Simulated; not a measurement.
ZnSiP2: pressure series

Start from ZnSiP2 in the chalcopyrite structure (space group I-42d, No. 122; a = 5.3064 Å, c = 10.3798 Å).

Cell and atoms are relaxed at each pressure.

The values are results of LDA, PAW, 420 eV (spin-orbit coupling left out), not measurements.

| pressure (GPa) | band gap (eV) |
|---|---|
| -2 | 1.16 |
| -1 | ? |
| 0 | 1.11 |
| 0.9 | 1.09 |
| 2.1 | 1.07 |
| 4.5 | 1.02 |
| 9 | 0.93 |
| 15 | 0.82 |

Fit E_g = E₀ + αP + βP² to the rows shown and predict the withheld row.

Least squares on the printed values gives E₀ = 1.11 eV, α = -21.7 meV/GPa, β = 0.14 meV/GPa² (largest residual 0.00 eV); this predicts 1.13 eV, and the run gives 1.14 eV, in agreement.

Load acts through the strain it causes; cell and atoms are relaxed under it. Stability against distortions was not tested. Competing high-pressure phases were not computed.
